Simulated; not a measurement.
**Effect of uniaxial strain ε_zz = −3.00 % on Pd**

The parent structure is Pd in the fcc (Cu type) structure (space group Fm-3m, No. 225; a = 3.9455 Å; relaxed with 0.1 eV smearing). Axes: x, y, z lie along the cube axes.

One thing is altered: uniaxial strain ε_zz = −3.00 %, all other strain components held at zero, atoms relaxed at fixed cell.

Level of theory: DFT with PBE, PAW potentials and a 420 eV plane-wave cutoff, spin-orbit coupling left out. k-mesh 29×29×29 (Γ-centred); smearing 0.1 eV (Fermi–Dirac).

Volume per atom: 14.89 Å³ (base 15.35 Å³)
Space group: I4/mmm (No. 139) (base Fm-3m (No. 225))
Shortest interatomic distance: 2.748 Å (base 2.790 Å)
Energy relative to the base (free energy F): +9.3 meV/atom
Pressure (mean of the normal stresses, compression positive): 5.6 GPa (base 0.0 GPa)
Band gap: zero (base zero)
Stress (xx, yy, zz, yz, xz, xy; compression positive): (5.0, 5.0, 6.6, 0.0, 0.0, 0.0) GPa

Whether these cells are dynamically stable was not tested. The final runs are not spin-polarised.
